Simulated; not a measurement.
Surface energy of the (310) surface of bcc Mo in its 1x1 cell, outermost plane spacing 1.00 Å in the ideal cut, worked from total energies, which count from the potentials' own zero.

Calculation: PBEsol, at the PBE geometry (plane waves to 420 eV, PAW).

Set-up: 11 atoms, 10.0 Å thick at the start (thin: gaps and levels are the slab's own); mesh 12x8x1; 0.1 eV smearing; dipole correction on; single point; on the structure that PBE left under its start's symmetry; no spin, no spin-orbit, no U.

| quantity | value |
|---|---|
| slab, Mo11 | -53865.2429 eV |
| bulk cell, Mo, on the slab's in-plane mesh | -4897.4589 eV |
| area of one face | 15.797 Å² |

Task: What surface energy follows, as the mean over the slab's two faces?

Result: the slab holds N = 11 bulk cells, so E(slab) − N·E(bulk) = 6.805 eV. Divided by 2A = 31.59 Å² this is 215.4 meV/Å², and with 1 eV/Å² = 16.02 J/m², γ = 3.45 J/m².
